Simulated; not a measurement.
Effective masses and thermopower of ZnS (Imm2)

Given:

```
ZnS
1.0
   -0.01371     2.66432     2.69517
    2.66432    -0.01371     2.69517
    2.65061     2.65061     0.00000
Zn S
1 1
Cartesian
  0.00000   0.00000  -0.00516
  1.32531   1.32531   1.35275
```

Level of theory: PBEsol with spin-orbit coupling, rigid bands (plane waves, PAW). Condition of this run: uniaxial stress along [110] of 1 GPa (compression positive) (the target of the relaxation). Cell: cell and atoms relaxed with PBEsol, then loaded as said.

```
Item                                                                                                                                                               Value
---------------------------------------------------------------------------------------------------------------------------------------  -------------------------------
band gap                                                                                                                                                         2.05 eV
electron conductivity mass (300 K, dilute)                                                                                                                      0.180 mₑ
hole conductivity mass (300 K, dilute)                                                                                                   0.65 (x), 0.65 (y), 0.83 (z) mₑ
effective density of states N_c (300 K)                                                                                                                      1.9e18 cm⁻³
effective density of states N_v (300 K)                                                                                                                      2.5e19 cm⁻³
density-of-states mass, electrons                                                                                                                               0.179 mₑ
density-of-states mass, holes                                                                                                                                    0.99 mₑ
Seebeck coefficient, n-type 1e19 cm⁻³, 300 K                                                                                                                   -105 μV/K
Seebeck coefficient, p-type 1e19 cm⁻³, 300 K                                                                                                                    350 μV/K
best p-type power factor at 300 K for τ = 10 fs (best axis; densities from 1e16 to 1e21 cm⁻³ tried, whether or not they can be reached)     15.8 μW/(cm·K²) at 3e20 cm⁻³
```

Rigid bands; masses and Seebeck coefficients take one relaxation time τ for all states and one kind of carrier; polarons and phonon drag are left out. The axes x, y and z are the cubic axes of the zinc blende parent. For holes they are not the principal axes in the xy plane: the conductivity tensor has a large xy term, and holes are much lighter along the stress axis [110] than along [1-10], which the equal x and y masses do not show.
